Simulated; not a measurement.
```xyz
16
Lattice="3.8939 0.0000 0.0000 0.0000 3.8939 0.0000 0.0000 0.0000 22.4626" Properties=species:S:1:pos:R:3 pbc="T T T"
Ga     0.0000     0.0000     0.0253
P      1.9469     0.0000     1.4027
Ga     1.9469     1.9469     2.7784
P      0.0000     1.9469     4.1540
Ga     0.0000     0.0000     5.5292
P      1.9469     0.0000     6.9045
Ga     1.9469     1.9469     8.2798
P      0.0000     1.9469     9.6550
Ga     0.0000     0.0000    11.0303
P      1.9469     0.0000    12.4055
Ga     1.9469     1.9469    13.7811
P      0.0000     1.9469    15.1568
Ga     0.0000     0.0000    16.5342
P      1.9469     0.0000    17.8955
In     1.9469     1.9469    19.5110
P      0.0000     1.9469    21.1265
```

Computed with PBE (plane waves to 420 eV, PAW). Scalar-relativistic, without spin–orbit coupling; PBE gaps are too small against experiment. Its k-point mesh 6×6×1, Fermi–Dirac width 0.01 eV.

Task: This cell holds two materials in layers. Name them, and give its gap.

Result: A (001) superlattice of 7 double layers of GaP and 1 of InP (both in the zinc blende type), in-plane lattice that of GaP; the cell holds Ga7P8In1.
* **strain of bulk InP held on this lattice, in plane and along the normal**: -7.59 %, then +7.70 %
* **PBE gap of the superlattice over the mesh and listed points off it**: 1.35 eV
